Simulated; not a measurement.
H on the 1x1 (111) surface of ceria (cut with top plane O), one in a 2x2 cell, started at the site 'top Ce'

Method: r2SCAN, at the PBE geometry and the start's symmetry (plane waves to 500 eV, PAW).

Model: 37-atom slab, 7.8 Å thick at the start under the adsorbate (thin: gaps and levels are the slab's own), 3x3x1 mesh, Fermi-Dirac 0.01 eV, dipole correction, single point; on the structure that PBE left under its start's symmetry; spin-polarised, ending with about 1.0 μB a cell; orders that need a larger cell were not tried, no spin-orbit, no U, no dispersion correction. The program's check for a lower electronic state was not made.

```yaml
adsorption energy against ½ H2(g) at the same level: 2.24 eV
gap_of_the_slab_on_its_k_mesh: 2.08 eV
highest_filled_level_below_the_top_vacuum_level: 6.55 eV
change_of_the_step_from_the_bottom_to_the_top_vacuum_level_against_the_clean_slab: -0.030 eV
height of the binding atom over the mean of the host atoms within 0.3 Å of the top one: 218.9 pm
magnetic_moment_of_the_cell: 1.00 μB
nearest_host_atoms_of_the_binding_atom: Ce at 2.95 Å, O at 3.13 Å, O at 3.13 Å
```

A negative adsorption energy means that the adsorbate is more stable on the surface than in its reference.
